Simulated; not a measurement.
Here is the system:

```xyz
6
Lattice="4.6203 0.0288 0.0629 0.0288 4.6491 0.0035 0.0402 0.0022 2.9409" Properties=species:S:1:pos:R:3 pbc="T T T"
Ti     0.0000     0.0000     0.0000
Ti     2.3446     2.3401     1.5036
O      1.4093     1.4316     0.0331
O      3.7368     0.9255     1.5341
O      0.9525     3.7546     1.4732
O      3.2398     3.2463     0.0333
```

No spin polarisation.

Level of theory: PBE, no SOC, earlier PAW set. Γ-centred 7×7×11 mesh, Fermi–Dirac width 0.05 eV.

**Question.** Predict the band gap, valence-band top at Γ, electron mass and gap character.

**Answer.** The band gap is 1.88 eV. The valence-band top at Γ (three highest levels, from the VBM) is 0.00, -0.38, -0.44 eV, the electron mass is 0.56 mₑ along z, 1.1 mₑ across (at Γ) and the gap character is direct at Γ.

The cells carry an imposed strain or load. Effective masses come from finite differences of ±0.01 Å⁻¹. Stability against distortions was not tested. The final runs are not spin-polarised. The cell was made from TiO2 in the rutile structure (space group P4_2/mnm, No. 136) by this change: strain tensor (xx, yy, zz, yz, xz, xy) = (−0.50, +0.12, −0.77, +0.08, +1.36, +0.62) %.
